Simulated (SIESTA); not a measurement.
## A self-consistent single point of ZnS (F-43m, 2 atoms in the cell) with SIESTA

Level of theory: GGA PBE, numerical atomic orbitals DZP, PseudoDojo PBE standard norm-conserving potentials (rewritten from UPF to PSML) (SIESTA 5.4.2).

The input file:

```
# files in the folder: Zn.psml S.psml (PseudoDojo PBE standard)
SystemName  ZnS
SystemLabel zns

NumberOfAtoms                2
NumberOfSpecies              2
%block ChemicalSpeciesLabel
  1 30 Zn
  2 16 S
%endblock ChemicalSpeciesLabel
LatticeConstant              1.0 Bohr
%block LatticeVectors
     0.000000000    5.111709167    5.111709167
     5.111709167    0.000000000    5.111709167
     5.111709167    5.111709167    0.000000000
%endblock LatticeVectors
AtomicCoordinatesFormat      Fractional
%block AtomicCoordinatesAndAtomicSpecies
     0.000000000    0.000000000    0.000000000  1
     0.250000000    0.250000000    0.250000000  2
%endblock AtomicCoordinatesAndAtomicSpecies

XC.functional                GGA
XC.authors                   PBE
PAO.BasisSize                DZP
PAO.EnergyShift              0.01 Ry
MeshCutoff                   350 Ry
%block kgrid.MonkhorstPack
    7   0   0  0.0
    0   7   0  0.0
    0   0   7  0.0
%endblock kgrid.MonkhorstPack
OccupationFunction           FD
ElectronicTemperature        50.0 meV

MaxSCFIterations             150
SCF.Mixer.Method             Pulay
SCF.Mixer.Weight             0.1
SCF.Mixer.History            6
SCF.DM.Tolerance             1.0E-04
Diag.ParallelOverK           true
WriteForces                  true
Charge.Mulliken              end
```

Output (repeated stretches shortened):

```
reinit: Reading from file input.fdf

reinit: System Name: ZnS
reinit: System Label: zns

coor:   Atomic-coordinates input format  =     Fractional

siesta: Atomic coordinates (Bohr) and species
siesta:      0.00000   0.00000   0.00000  1        1
siesta:      2.55585   2.55585   2.55585  2        2

siesta: System type = bulk

initatomlists: Number of atoms, orbitals, and projectors:      2    32    36

siesta: ******************** Simulation parameters ****************************
redata: Spin configuration                          = none
redata: Time-Reversal Symmetry                      = T
redata: Number of Atomic Species                    =        2
redata: Mesh Cutoff                                 =   350.0000 Ry
redata: Net charge of the system                    =     0.0000 |e|
redata: Min. number of SCF Iter                     =        0
redata: Max. number of SCF Iter                     =      150
redata: SCF convergence failure will abort job
redata: SCF mix quantity                            = Hamiltonian
redata: Mix DM or H after convergence               =   F
redata: Recompute H after scf cycle                 =   F
redata: Mix DM in first SCF step                    =   T
redata: No kicks to SCF
redata: DM Mixing Weight for Kicks                  =     0.5000
redata: Require Harris convergence for SCF          =   F
redata: Harris energy tolerance for SCF             =     0.000100 eV
redata: Require DM convergence for SCF              =   T
redata: DM tolerance for SCF                        =     0.000100
redata: Require EDM convergence for SCF             =   F
redata: EDM tolerance for SCF                       =     0.001000 eV
redata: Require H convergence for SCF               =   T
redata: Hamiltonian tolerance for SCF               =     0.001000 eV
redata: Require (free) Energy convergence for SCF   =   F
redata: (free) Energy tolerance for SCF             =     0.000100 eV
redata: Using DFT-D3 dispersion                     =   F
redata: Using Saved Data (generic)                  =   F
redata: Method of Calculation                       = Diagonalization
redata: Electronic Temperature                      =   580.2259 K
redata: Number of TDED substeps                     =        3
redata: Dynamics option                             = Single-point calculation
redata: Save all siesta data in one NC              =   F
redata: ***********************************************************************

%block SCF.Mixers
  Pulay
%endblock SCF.Mixers

%block SCF.Mixer.Pulay
  # Mixing method
  method pulay
  variant stable

  # Mixing options
  weight 0.1000
  weight.linear 0.1000
  history 6
%endblock SCF.Mixer.Pulay

DM_history_depth set to one: no extrapolation allowed by default for geometry relaxation
Size of DM history Fstack: 1
Total number of electrons:    26.000000
Total ionic charge:    26.000000

* ProcessorY, Blocksize:    1  33

* Orbital distribution balance (max,min):    32    32

 Kpoints in:          196 . Kpoints trimmed:          172

siesta: k-grid: Number of k-points = 172
siesta: k-points from Monkhorst-Pack grid
siesta: k-cutoff (effective) =    13.389 Ang
siesta: k-point supercell and displacements
siesta: k-grid:     7     0     0      0.000
siesta: k-grid:     0     7     0      0.000
siesta: k-grid:     0     0     7      0.000

diag: Algorithm                                     = D&C
diag: Parallel over k                               =   F
diag: Use parallel 2D distribution                  =   F
diag: Parallel block-size                           = 33
diag: Parallel distribution                         =     1 x     1
diag: Used triangular part                          = Lower
diag: Absolute tolerance                            =  0.100E-15
diag: Orthogonalization factor                      =  0.100E-05
diag: Memory factor                                 =  1.0000

superc: Internal auxiliary supercell:     5 x     5 x     5  =     125
superc: Number of atoms, orbitals, and projectors:    250   4000   4500

                        Single-point calculation

superc: Internal auxiliary supercell:     5 x     5 x     5  =     125
superc: Number of atoms, orbitals, and projectors:    250   4000   4500

outcell: Unit cell vectors (Ang):
        0.000000    2.705000    2.705000
        2.705000    0.000000    2.705000
        2.705000    2.705000    0.000000

outcell: Cell vector modules (Ang)   :    3.825448    3.825448    3.825448
outcell: Cell angles (23,13,12) (deg):     60.0000     60.0000     60.0000
outcell: Cell volume (Ang**3)        :     39.5851
new_DM -- step:     1
Initializing Density Matrix...

Attempting to read DM from file... Failed...
DM filled with atomic data:

InitMesh: MESH = 36 x 36 x 36 = 46656
InitMesh: Mesh cutoff (required, used) =   350.000   367.142 Ry

stepf: Fermi-Dirac step function

        iscf     Eharris(eV)        E_KS(eV)     FreeEng(eV)     dDmax    Ef(eV) dHmax(eV)
   scf:    1    -5931.476118    -5967.480769    -5967.481858  0.959822  0.254859 34.962328
   scf:    2    -5991.373510    -5980.693477    -5980.693477  0.184863 -0.949127 20.870815
   scf:    3    -5989.903779    -5986.187429    -5986.187429  0.334408 -1.705635  6.973439
   scf:    4    -5986.644605    -5986.425613    -5986.425613  0.043844 -1.959879  5.382067
   scf:    5    -5986.914511    -5986.716839    -5986.716839  0.103063 -2.084217  1.282413
   scf:    6    -5986.739266    -5986.736473    -5986.736473  0.044243 -2.388457  0.346378
   scf:    7    -5986.738373    -5986.737747    -5986.737747  0.011561 -2.324435  0.004436
   scf:    8    -5986.737540    -5986.737663    -5986.737663  0.002956 -2.310207  0.084587
   scf:    9    -5986.737797    -5986.737748    -5986.737748  0.003031 -2.325603  0.004484
   scf:   10    -5986.737748    -5986.737748    -5986.737748  0.000022 -2.325749  0.003769
   scf:   11    -5986.737748    -5986.737748    -5986.737748  0.000127 -2.326459  0.000077
   scf:   12    -5986.737748    -5986.737748    -5986.737748  0.000003 -2.326445  0.000001

SCF Convergence by DM+H criterion
max |DM_out - DM_in|         :     0.0000025251
max |H_out - H_in|      (eV) :     0.0000009648
SCF cycle converged after 12 iterations

Using DM_out to compute the final energy and forces

siesta: E_KS(eV) =            -5986.7377

siesta: E_KS - E_eggbox =     -5986.7377

siesta: Atomic forces (eV/Ang):
     1    0.000007    0.000007    0.000007
     2   -0.000002   -0.000002   -0.000002
   Tot    0.000005    0.000005    0.000005
   Max    0.000007
   Res    0.000006    sqrt( Sum f_i^2 / 3N )
   Max    0.000007    constrained

Stress tensor Voigt[x,y,z,yz,xz,xy] (kbar):        1.65        1.65        1.65       -0.39       -0.39       -0.39
(Free)E + p*V (eV/cell)    -5986.7786
Target enthalpy (eV/cell)    -5986.7377

siesta: Program's energy decomposition (eV):
siesta: Ebs     =      -917.528762
siesta: Eions   =      7038.849596
siesta: Ena     =       358.480258
siesta: Ekin    =      2629.800575
siesta: Enl     =     -1273.298014
siesta: Eso     =         0.000000
siesta: Edftu   =         0.000000
siesta: DEna    =        31.799905
siesta: DUscf   =         3.779864
siesta: DUext   =         0.000000
siesta: Ex      =      -658.775089
siesta: Ec      =       -39.675651
siesta: Exc     =      -698.450740
siesta: Eharris =     -5986.737748
siesta: Etot    =     -5986.737748
siesta: FreeEng =     -5986.737748

siesta: Stress tensor (static) (eV/Ang**3):
siesta:     0.001033   -0.000246   -0.000246
siesta:    -0.000246    0.001033   -0.000246
siesta:    -0.000246   -0.000246    0.001033

siesta: Cell volume =         39.585105 Ang**3

siesta: Pressure (static):
siesta:                Solid            Molecule  Units
siesta:          -0.00001125         -0.00001125  Ry/Bohr**3
siesta:          -0.00103265         -0.00103248  eV/Ang**3
siesta:          -1.65448182         -1.65421457  kBar

mulliken: Atomic and Orbital Populations:

Species: Zn
Atom  Qatom  Qorb
               3s      4s      4s      3py     3pz     3px     4py     4pz
               4px     3dxy    3dyz    3dz2    3dxz    3dx2-y2 3dxy    3dyz
               3dz2    3dxz    3dx2-y2
   1 19.580   2.000   1.080  -0.328   2.003   2.003   2.003   0.318   0.318
              0.318   1.896   1.896   1.920   1.896   1.920   0.075   0.075

              0.054   0.075   0.054

Species: S
Atom  Qatom  Qorb
               3s      3s      3py     3pz     3px     3py     3pz     3px
               3Pdxy   3Pdyz   3Pdz2   3Pdxz   3Pdx2-y2
   2  6.420   1.605   0.101   1.574   1.574   1.574  -0.048  -0.048  -0.048
              0.032   0.032   0.021   0.032   0.021

mulliken: Qtot =       26.000

Mulliken Atomic Populations:
Atom #   charge [q] valence [e]  Species
     1     0.420480   19.579520  Zn
     2    -0.420480    6.420480  S
 Total     0.000000
```

The run converged in 12 iterations.

The starting cell has typed, rounded lattice constants, without a prior relaxation at this level. Values carry the incompleteness of an atom-centred basis.
